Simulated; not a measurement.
A computed series for Cs: element substitutions

The parent structure is Cs in the fcc (Cu type) structure (space group Fm-3m, No. 225).

```xyz
1
Lattice="0.0000 3.9648 3.9648 3.9648 0.0000 3.9648 3.9648 3.9648 0.0000" Properties=species:S:1:pos:R:3 pbc="T T T"
Cs     0.0000     0.0000     0.0000
```

Each row replaces one element on all its sites; cell and atoms are relaxed.

Calculations: unnamed code, r2SCAN, PAW, cutoff 500 eV, spin-orbit coupling left out.

For the base:

| Quantity | Result |
|---|---|
| Lattice parameter a | 14.985 bohr |

Task: The aim is a lattice parameter a between 7.812 bohr and 8.686 bohr. Which of these changes reaches it?
A) Cs → Li
B) Cs → Na
C) Cs → Rb

Result: A, Cs → Li. It gives 8.269 bohr; Cs → Na gives 10.066 bohr; Cs → Rb gives 13.697 bohr. Changes not listed may reach it too

Stability against distortions was not tested. Na is bcc at room temperature and ambient pressure; its fcc form is known at high pressure, while the cell here is relaxed to zero pressure. For Rb in this form, whether it has been made was not checked. The final runs are not spin-polarised. This is not the structure that Cs has at room temperature and ambient pressure. This is not the structure that Rb has at room temperature and ambient pressure. This is not the structure that Li has at room temperature and ambient pressure.
